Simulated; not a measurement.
# KCl: band gap against strain

KCl (rock salt, Fm-3m, 32.484 Å³/atom at rest) under an equal strain ε in the (111) plane with the normal axis free, as in a coherent film. PBE in a plane-wave DFT program (PAW, default set), 420 eV, 9×9×9 Γ-centred mesh, Fermi-Dirac smearing 0.05 eV; ions are relaxed within the symmetry of each cell. Gaps are the smallest over the k-mesh and a band path, without spin-orbit coupling; in all rows the valence edge lies at Γ and the conduction edge at Γ.

Here s stands for strain and Eg for gap.

| strain (%) | gap (eV) |
|---|---|
| -2.50 | ? |
| -1.25 | 5.074 |
| -0.83 | 5.065 |
| -0.42 | 5.057 |
| 0.00 | 5.047 |

Fit Eg of the 4 rows that show it with a straight line. Means: s -0.62500, Eg 5.0607. About the means, the sum of products is -0.018515 and the sum of squares of s is 0.86530; the slope is their ratio. Least squares gives Eg = 5.0474 - 0.02140·s. Residuals (row less fit): -0.0001, -0.0002, 0.0006, -0.0004; standard error 0.0005 (degrees of freedom: 2). Over these rows the gap moves by -2.1 ± 0.06 eV per unit strain.

Problem. Predict the withheld Eg at s = -2.50 from the fit, and compare with the calculation.

Solution. Eg = 5.0474 - 0.02140 × (-2.50) = 5.1009 eV. The calculation gives 5.095 eV, 0.0059 eV below the prediction (12.3 % of the range of Eg in the table). The row lies outside the fitted rows, so this is an extrapolation. The fitted rows scatter only by rounding.

One order more, fitted to all 7 runs of the series, follows each within 0.001, so the miss is the next term of a smooth law. Rows are the converged runs of the series near zero and its far end; series whose fitted rows scatter by over a few per cent of the range, as at a crossing or softening among them, aren't shown in this form. Most that stay on the fit to the last digits aren't either.
